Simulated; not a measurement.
```yaml
crystal:
  lattice:
    - [3.65386, 0.00000, 0.00000]
    - [-1.82693, 3.16434, 0.00000]
    - [0.00000, 0.00000, 27.02282]
  atoms:
    - { symbol: Be, position: [0.00000, 0.00000, 0.00016] }
    - { symbol: Se, position: [0.00000, 0.00000, 0.08346] }
    - { symbol: Be, position: [0.66667, 0.33333, 0.11129] }
    - { symbol: Se, position: [0.66667, 0.33333, 0.19419] }
    - { symbol: Be, position: [0.33333, 0.66667, 0.22211] }
    - { symbol: Se, position: [0.33333, 0.66667, 0.30546] }
    - { symbol: Be, position: [0.66667, 0.33333, 0.33349] }
    - { symbol: Se, position: [0.66667, 0.33333, 0.41679] }
    - { symbol: Be, position: [0.33333, 0.66667, 0.44463] }
    - { symbol: Se, position: [0.33333, 0.66667, 0.52752] }
    - { symbol: Be, position: [0.00000, 0.00000, 0.55544] }
    - { symbol: Se, position: [0.00000, 0.00000, 0.63879] }
    - { symbol: Be, position: [0.33333, 0.66667, 0.66683] }
    - { symbol: Se, position: [0.33333, 0.66667, 0.75012] }
    - { symbol: Be, position: [0.00000, 0.00000, 0.77796] }
    - { symbol: Se, position: [0.00000, 0.00000, 0.86086] }
    - { symbol: Be, position: [0.66667, 0.33333, 0.88878] }
    - { symbol: Se, position: [0.66667, 0.33333, 0.97212] }
```

The numbers are results of PBE (plane waves to 420 eV, PAW), not measurements. Scalar-relativistic, without spin–orbit coupling; PBE gaps are too small against experiment. Its k-point mesh 9×9×2, Fermi–Dirac width 0.01 eV.

Task: Which polytype is this, and how does it compare with the cubic form?

Result: BeSe 9R (hch), stacking ACBCBABAC, hexagonality 67 %, space group R3m (a stacking that need not occur in nature); +3.7 meV/atom against 3C, layer spacing over a = 0.8217 (ideal 0.8165), PBE gap 3.06 eV.
